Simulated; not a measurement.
For YSi₂ (C2/c, No. 15; start mp-12769; another space group than a measured phase of this formula), LDA (plane waves, PAW) gives:

```
Property                              Value
---------------------------  --------------
equilibrium volume per atom   18.26 Å³/atom
formation enthalpy           -0.639 eV/atom
```

Q: What does PBEsol (plane waves, PAW) give for the same quantities?

A: 
- equilibrium volume per atom: 18.70 Å³/atom (rises by 2.4 %)
- formation enthalpy: -0.631 eV/atom (moves by +0.008 eV/atom)

Changes are worked out from the printed values.

Unless a cell is named, each level is at its own relaxed cell (LDA 18.26, PBEsol 18.70 Å³/atom).

Caveats: the relaxation could not lower the start's symmetry, so the cell can be a saddle point above a distorted one (LDA, PBEsol). The program's density-functional and Hartree–Fock values are scalar-relativistic unless marked +SOC, with PAW data made under PBE.

A start named mp-… is a Materials Project structure, which can be a computed phase never made.
